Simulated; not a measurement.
An unnamed-code run: Ag with a change (uniaxial strain ε_zz = −1.50 %); plane-wave PAW DFT at the PBE level (unnamed code, 420 eV), no spin-orbit coupling.

Input:

Unnamed-code input:
```yaml
crystal:
  lattice:
    - [0, 2.0741638401, 2.0430513825]
    - [2.0741638401, 0, 2.0430513825]
    - [2.0741638401, 2.0741638401, 0]
  atoms:
    - { symbol: Ag, position: [0, 0, 0] }
basis: { ecutwfc: 420, ecutrho_ratio: 4, xc_grid: 2, fft_grid_basis: typed }
kpoints: { mp_grid: { grid: [27, 27, 27] } }
hamiltonian:
  xc: pbe
  dispersion: none
  pseudopotentials: { kind: paw }
scf: { occupations: { method: fermi_dirac, width: 0.1 }, convergence: { dr2_threshold: 0.0000000001 } }
relax: { f_tol: 0.005, max_steps: 50 }
output: { forces: true, stress: true }
checkpoint: { write: state.ck, write_every: 1000 }
```

Output:

```
Relaxation: its limit of steps is 50 (relax.max_steps)
WARN dft: RAYON_NUM_THREADS=1 ignored (pool sized by the plan → 1); use --threads N
Pseudopotentials: kind: paw
Pseudopotential: Ag, paw, valence charge 19
Functional definition: PBE
Crystal: 1 atoms, lattice volume = 17.579 Å³
Basis set: ecut = 420 eV, 331 PW (Γ), exchange–correlation on 40×40×40 points (8 copies of the dense FFT grid, shifted against one another)
Bands: 14, of which v1, the nominal top of the filled ones, is band 10 counted from 1 (9 counted from 0)
Symmetry: 16 space group operations
Space group: I4/mmm (ITA 139), of the structure as read, at distance tolerance 2.6e-5 Å
k-points: 1470 of 19683
Initial density: superposition of atomic densities (neutral atoms: chi_scale 0, normalization atom), corrected by the library's trained network
Initial wavefunctions: pseudopotential atomic-orbital guess
Eigensolver: davidson
Functional: x = pbe(κ = 0.804, μ = 0.2195149727645171), c = pbe(β = 0.06672455060314922)
SCF iter   1: F=—  HF=-7590.556141 eV  |F-HF|=—  |Δ(HF+E_count)|=         —  Δρ=7.89e-4  dr2=1.44e-5  ethr=1.77e-3  ⟨swp⟩=4.6  Hψ=102100  notcnv=0
all-band conjugate gradients solve this SCF's bands
preconditioner: auto → none
SCF iter   2: F=—  HF=-7590.556334 eV  |F-HF|=—  |Δ(HF+E_count)|=   1.94e-4  Δρ=4.43e-4  dr2=5.03e-6  ethr=7.56e-8  ⟨swp⟩=2.2  Hψ=46818  notcnv=0
SCF iter   3: F=—  HF=-7590.556378 eV  |F-HF|=—  |Δ(HF+E_count)|=   4.35e-5  Δρ=8.39e-5  dr2=1.12e-6  ethr=2.65e-8  ⟨swp⟩=2.0  Hψ=28664  notcnv=0
SCF iter   4: F=—  HF=-7590.556368 eV  |F-HF|=—  |Δ(HF+E_count)|=   1.01e-5  Δρ=2.08e-5  dr2=3.28e-8  ethr=5.91e-9  ⟨swp⟩=2.4  Hψ=28622  notcnv=0
SCF iter   5: F=—  HF=-7590.556368 eV  |F-HF|=—  |Δ(HF+E_count)|=   5.24e-8  Δρ=6.04e-6  dr2=4.01e-9  ethr=1.73e-10  ⟨swp⟩=2.1  Hψ=27103  notcnv=0
SCF iter   6: F=-7590.556368 eV  HF=-7590.556368 eV  |F-HF|=1.18e-11  |Δ(HF+E_count)|=   1.45e-9  Δρ=2.81e-7  dr2=1.36e-11  ethr=1.00e-12  ⟨swp⟩=3.0  Hψ=78591  notcnv=0
SCF 1 converged in 6 iterations: F = -7590.556368 eV  dr2 = 1.36e-11
relax step   1: F+E_penalty+E_count = -7590.55636772 eV  Δ(F+E_penalty+E_count) = +0.000e0 eV  max|allowed force component| = 0.000e0 eV/Å  Δτ_max = 0.0000 Å  (6 SCF iters, accepted)
SCF converged after 6 iterations
Free energy (F): -7590.556368 eV
Harris-Foulkes:  -7590.556368 eV  (|F-HF|=1.18e-11)
Internal energy: -7590.546840 eV  (E = F + TS)
E sigma→0 (E₀):  -7590.551604 eV
Entropy (-TS):   -0.009528 eV (-9.528 meV/atom)
Fermi energy:    16.708712 eV
--- Per-component energies (eV) ---
  E_band       = -245.358796
  E_kinetic    = 527.162370
  E_local      = -2241.270322  (includes V_loc(G=0)·N_el)
  E_nonlocal   = 79.982917
  E_hartree    = 1017.535216
  E_xc         = -184.841054
  E_vxc        = -234.861860  (∫ρ·V_xc dr)
  E_paw        = -3901.970197  (= ΣΔE_a)
  E_vpaw       = -411.442889  (= ΣTr[D̂ρ^β])
  E_aug_tail   = 0.000330  (compensation charges beyond the density's cutoff)
  E_ewald      = -2887.146099
  E_smearing   = -0.009528  (= −TS)
  E_closure    = 0.000000  (closes the sum)
  Σ components = -7590.556368   (vs F -7590.556368, Δ=0.00e0)
  [band-id]    e_kinetic+e_local+e_nonlocal+2·e_hartree+e_vxc+e_vpaw+e_augmentation_tail = -245.359024   (vs E_band -245.358796, Δ=-2.28e-4)
--- Forces (eV/Å), atoms counted from 1 ---
  atom   1  Ag     0.00000000     0.00000000    -0.00000000
  max |Σ_I F_I| component: 9.24e-33 eV/Å
--- Stress (GPa, compression-positive) ---
        1.298648       0.000000       0.000000
        0.000000       1.298648       0.000000
        0.000000       0.000000       1.721916
  P = ⅓ Tr σ = 1.4397 GPa (14.397 kbar)
  The stress holds the Pulay correction. Without it, at fixed plane waves, as pw.x and ABINIT print it: P = 1.3742 GPa
  The stress includes an estimate of the error left by incomplete SCF convergence (largest component 0.0005 GPa).
--- Band table ---
  band table: none
--- Relaxed structure (1 steps of the walk, 1 accepted, 0 SCFs on fresh bases) ---
  F+E_penalty+E_count = -7590.55636772 eV   max|allowed force component| = 0.000e0 eV/Å
  atoms:
    - { symbol: Ag, position: [0.0, 0.0, 0.0] }
```

Whether these cells are dynamically stable was not tested. The cell was made from Ag in the fcc (Cu type) structure (space group Fm-3m, No. 225) by this change: uniaxial strain ε_zz = −1.50 %.
